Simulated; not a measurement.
**LaNbO4: pressure 0.7 GPa**

Take LaNbO₄ (space group C2/c, No. 15; a = 7.2472 Å, b = 11.4216 Å, c = 5.1564 Å, α = γ = 90.00°, β = 130.23°) as the base.

Perturbation: cell and atoms relaxed at a pressure of 0.7 GPa.

Method: PBEsol (plane waves to 420 eV, PAW, spin-orbit coupling left out). Γ-centred 6×6×7 mesh, Fermi–Dirac width 0.05 eV.

The volume per atom decreases by 0.08 Å³ to 13.50 Å³ and the shortest interatomic distance stays 1.854 Å. The enthalpy H = E + PV relative to the base's energy is +0.06 eV/atom and the band gap falls by 0.01 eV to 3.62 eV. The gap character is still indirect, Γ → Y and the width of the top valence band remains 0.57 eV. The valence-band top at Γ (three highest levels, from the VBM) becomes 0.00, -0.36, -0.56 eV (base: 0.00, -0.35, -0.55 eV).

Load acts through the strain it causes; cell and atoms are relaxed under it. Whether these cells are dynamically stable was not tested.

The program is an electronic-structure code.
